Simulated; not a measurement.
Here is the system:

End structure of the (110) surface of zinc-blende AlP in its 1x1 cell (cut with top plane Al + P, bottom plane Al + P), outermost plane spacing 1.95 Å in the ideal cut:

```yaml
crystal:
  lattice:
    - [3.89494, 0.00000, 0.00000]
    - [0.00000, 5.50827, 0.00000]
    - [0.00000, 0.00000, 28.00000]
  atoms:
    - { symbol: Al, position: [0.50000, 0.55943, 0.30767] }
    - { symbol: P, position: [0.00000, 0.76158, 0.28498] }
    - { symbol: Al, position: [0.00000, 0.98290, 0.35788] }
    - { symbol: P, position: [0.50000, 0.23339, 0.36141] }
    - { symbol: Al, position: [0.50000, 0.48750, 0.43110] }
    - { symbol: P, position: [0.00000, 0.73976, 0.42970] }
    - { symbol: Al, position: [0.00000, 0.98525, 0.50000] }
    - { symbol: P, position: [0.50000, 0.23565, 0.50000] }
    - { symbol: Al, position: [0.50000, 0.48750, 0.56890] }
    - { symbol: P, position: [0.00000, 0.73976, 0.57030] }
    - { symbol: Al, position: [0.00000, 0.98290, 0.64212] }
    - { symbol: P, position: [0.50000, 0.23339, 0.63859] }
    - { symbol: Al, position: [0.50000, 0.55943, 0.69233] }
    - { symbol: P, position: [0.00000, 0.76158, 0.71502] }
```

Slab: 14 atoms, Al7P7, 11.7 Å thick at the start; k 7x5x1, smearing 0.025 eV, dipole-corrected; all atoms relaxed; symmetry of the start imposed; no spin, no spin-orbit, no U.

Task: Estimate the ionisation potential (bulk valence edge below the top vacuum level) that the program with PBE returns for this input.

Result: 5.67 eV

Task: What electron affinity (the ionisation potential less the bulk band gap) does PBE give?

Result: 4.03 eV

Task: What is the computed surface energy (mean of both faces) (PBE)?

Result: 0.90 J/m²
